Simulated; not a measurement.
The structure below was relaxed with DFT with PBE, PAW potentials and a 420 eV plane-wave cutoff, no SOC, earlier PAW set.

```yaml
crystal:
  lattice:
    - [0.00000, 2.88111, 2.88111]
    - [2.88111, 0.00000, 2.88111]
    - [2.88111, 2.88111, 0.00000]
  atoms:
    - { symbol: Ge, position: [0.00000, 0.00000, 0.00000] }
    - { symbol: Ge, position: [0.25000, 0.25000, 0.25000] }
```

Question: Find the space group and the Wyckoff positions.

Answer: Space group Fd-3m, origin choice 1 (No. 227); a = 5.762 Å, b = 5.762 Å, c = 5.762 Å, α = 90.00°, β = 90.00°, γ = 90.00°

| atom | site | symmetry | x | y | z |
|---|---|---|---|---|---|
| Ge | 8a | -43m | 0.0000 | 0.0000 | 0.0000 |

Whether these cells are dynamically stable was not tested. The cell was made from C by this change: C → Ge.
